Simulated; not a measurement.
NaF (rock salt), {100} plane, cut in the gap of 2.35 Å between FNa and FNa layers, slip along <100>. One fault in a tilted cell, atoms relaxed along the normal alone, height held. The relaxation kept the symmetry of its start, so a lower minimum of less symmetry isn't excluded. Γ-centred 8×8×2 mesh, Fermi-Dirac smearing of 0.05 eV. On the geometry relaxed with PBE (plane waves, PAW), PBE's highest fault energy of the shifts 1/6, 1/3, 1/2 and 2/3 is 1.03 J/m². No spin-orbit coupling.

**Question.** What does r2SCAN give on the same geometry, and which way does PBE differ? What does the single point cost against one with a GGA (PBEsol)?

**Answer.** 0.97 J/m²: PBE lies above it by 6 %. The others differ from it by -17 % (LDA), -3 % (PBEsol). A single point costs roughly 2 times PBEsol's, part of it for the higher cutoff (500 eV against 420 eV). r2SCAN is a yardstick, not the exact value, and runs at PBE's lattice, where the bulk stands at -5.9 GPa in LDA, -2.0 GPa in PBEsol, -3.2 GPa in r2SCAN.
